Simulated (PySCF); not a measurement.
PySCF 2.14.0, WB97X/def2-svpd, df: tert-butanol (CC(C)(C)O), 15 atoms. The geometry is a generated start, not checked to be a minimum at this level.

* **task**: energy
* **method**: wb97x
* **basis**: def2-svpd
* **two-electron scheme**: density fitting
* **mol.max_memory**: 3000 MB
* **mf.max_cycle**: 100
* **mf.init_guess**: minao (default)
* **mf.DIIS**: CDIIS (default)
* **mf.diis_space**: 8 (default)
* **mf.conv_tol**: 1e-09 (default)
* **mf.grids.level**: 3 (default)
* **basis functions**: 183
* **grid points**: 168640

```xyz
15

C     -0.1627    -1.3705    -0.4304
C     -0.1040     0.0108     0.2344
C     -0.6150     1.0799    -0.7393
C      1.3252     0.3283     0.6737
O     -0.8869     0.0150     1.4186
H      0.4764    -1.3962    -1.3087
H      0.1709    -2.1325     0.2699
H     -1.1814    -1.6043    -0.7364
H     -0.5981     2.0565    -0.2603
H      0.0083     1.1129    -1.6283
H     -1.6390     0.8621    -1.0428
H      1.9932     0.3409    -0.1822
H      1.6633    -0.4212     1.3841
H      1.3508     1.2981     1.1635
H     -1.8009    -0.1798     1.1843
```

One run each on 2 threads, 1 BLAS thread. Values of level_shift (Hartree) tried: 0 (default), 0.1, 0.3, 1.

Q: Predict the course of the Fock builds along this series.

A: Fewest Fock builds, within one of each other: 0 (default) with 12, 0.1 with 12. The count rises to 22 at 1. All converge to one solution.

```csv
level_shift (Hartree),Fock builds,end
0 (default),12,same solution
0.1,12,same solution
0.3,14,same solution
1,22,same solution
```
